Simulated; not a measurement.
# A computed series for MgI2: response to strain

Consider MgI₂ in the CdI2 type structure (space group P-3m1, No. 164; a = 4.1244 Å, c = 6.8311 Å; layered, stacked along the Cartesian z axis). Axes: x lies along a and z along c of the hexagonal cell.

Strains are applied to the cell and any free atomic positions relax; under biaxial strain the out-of-plane vector relaxes too.

Level of theory: PBE-D3(BJ), spin-orbit coupling left out.

Notes on the quantities. pressure: mean of the normal stresses, compression positive.

```json
[
 {"case": "base", "pressure": "0.00 GPa", "out-of-plane strain": "–", "smallest direct gap": "3.76 eV", "shortest interatomic distance": "2.913 Å"},
 {"case": "biaxial strain −3.00 %, plane normal [001], relaxed out of plane", "pressure": "1.37 GPa", "out-of-plane strain": "+1.60 %", "smallest direct gap": "3.86 eV", "shortest interatomic distance": "2.880 Å"},
 {"case": "biaxial strain −2.50 %, plane normal [001], relaxed out of plane", "pressure": "1.11 GPa", "out-of-plane strain": "+1.34 %", "smallest direct gap": "3.86 eV", "shortest interatomic distance": "2.885 Å"},
 {"case": "biaxial strain −2.00 %, plane normal [001], relaxed out of plane", "pressure": "0.87 GPa", "out-of-plane strain": "+1.08 %", "smallest direct gap": "3.85 eV", "shortest interatomic distance": "2.891 Å"},
 {"case": "biaxial strain −1.50 %, plane normal [001], relaxed out of plane", "pressure": "0.64 GPa", "out-of-plane strain": "+0.81 %", "smallest direct gap": "3.85 eV", "shortest interatomic distance": "2.896 Å"},
 {"case": "biaxial strain −1.00 %, plane normal [001], relaxed out of plane", "pressure": "0.42 GPa", "out-of-plane strain": "+0.52 %", "smallest direct gap": "3.84 eV", "shortest interatomic distance": "2.901 Å"},
 {"case": "biaxial strain −0.50 %, plane normal [001], relaxed out of plane", "pressure": "0.20 GPa", "out-of-plane strain": "+0.26 %", "smallest direct gap": "3.82 eV", "shortest interatomic distance": "2.907 Å"},
 {"case": "biaxial strain +1.50 %, plane normal [001], relaxed out of plane", "pressure": "-0.56 GPa", "out-of-plane strain": "-0.84 %", "smallest direct gap": "3.54 eV", "shortest interatomic distance": "2.930 Å"},
 {"case": "biaxial strain +2.00 %, plane normal [001], relaxed out of plane", "pressure": "-0.72 GPa", "out-of-plane strain": "-1.18 %", "smallest direct gap": "3.46 eV", "shortest interatomic distance": "2.935 Å"},
 {"case": "biaxial strain +3.00 %, plane normal [001], relaxed out of plane", "pressure": "-1.04 GPa", "out-of-plane strain": "-1.78 %", "smallest direct gap": "3.32 eV", "shortest interatomic distance": "2.947 Å"}
]
```

Spin-orbit coupling, missing from the scalar runs, can matter with I. No phonon test of stability was made.
